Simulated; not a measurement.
Consider CsBr in the CsCl type structure (space group Pm-3m, No. 221; a = 4.242 Å). Axes: x, y, z lie along the cube axes.

Level of theory: DFT with PBEsol, PAW potentials and a 420 eV plane-wave cutoff, no spin-orbit coupling.

It is then changed as follows: every lattice vector is stretched by 1.36 %; the atoms relax in the strained cell.

Question: Predict the stress tensor and what it implies for the stiffness.

Answer: Stress of the strained cell less that of the base (GPa, compression positive):
```
  -0.58    0.00    0.00
   0.00   -0.58    0.00
   0.00    0.00   -0.58
```

Then B = −ΔP/(ΔV/V₀) with ΔV/V₀ = 0.0414 gives secant stiffness values (nonlinear terms included at this strain): B ≈ 14 GPa.

No phonon test of stability was made.
